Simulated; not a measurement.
Consider a 16-atom cell of (Cd,Hg)Te started in the zinc blende structure, site fractions Cd 0.625, Hg 0.375, short-range order -0.24 in the first shell of the mixed sites (0 is random, a negative value favours unlike neighbours), space group I-4m2 at the end, an ordered arrangement that its symmetry holds. Its start:

```
CELL_PARAMETERS angstrom
      0.00000     6.63624     6.63624
      6.63611     0.00000     6.63624
      6.63611     6.63624     0.00000
ATOMIC_POSITIONS crystal
  Hg 0.00000 0.00000 0.00000
  Cd 0.00008 0.00008 0.49992
  Cd 0.00008 0.49992 0.00008
  Hg 0.00005 0.49995 0.49995
  Hg 0.49995 0.00005 0.00005
  Cd 0.49992 0.00008 0.49992
  Cd 0.49992 0.49992 0.00008
  Cd 0.50000 0.50000 0.50000
  Te 0.12398 0.12614 0.12613
  Te 0.12614 0.12398 0.62375
  Te 0.12614 0.62375 0.12398
  Te 0.12561 0.62548 0.62548
  Te 0.62375 0.12613 0.12614
  Te 0.62548 0.12561 0.62342
  Te 0.62548 0.62342 0.12561
  Te 0.62342 0.62548 0.62548
```

The mixing enthalpy is taken against the end members in the zinc blende type, relaxed in the same cell and mesh.

Method: PBE (plane waves to 420 eV, PAW). No spin–orbit coupling; with elements this heavy it can move edges by tenths of an eV. Its k-point mesh 4×4×4, Fermi–Dirac width 0.01 eV.

```
end member  weight  volume per atom (Å³)  PBE gap (eV)
----------  ------  --------------------  ------------
CdTe         0.625                 36.26          0.58
HgTe         0.375                 36.93          0.00
```

### Question
Predict the alloy's volume, bond lengths, mixing enthalpy and gap.

### Answer
* **volume per atom**: 36.46 Å³
* **Cd–Te bonds**: 2.867 Å on average, from 2.866 to 2.868 (20)
* **Hg–Te bonds**: 2.879 Å on average, from 2.878 to 2.881 (12)
* **mixing enthalpy per site of the mixed sublattice**: 7 meV
* **departure of the mean lattice parameter from Vegard's line**: under 0.15 %, inside the noise of the relaxations
* **PBE gap over the mesh and listed points off it**: closed or nearly so
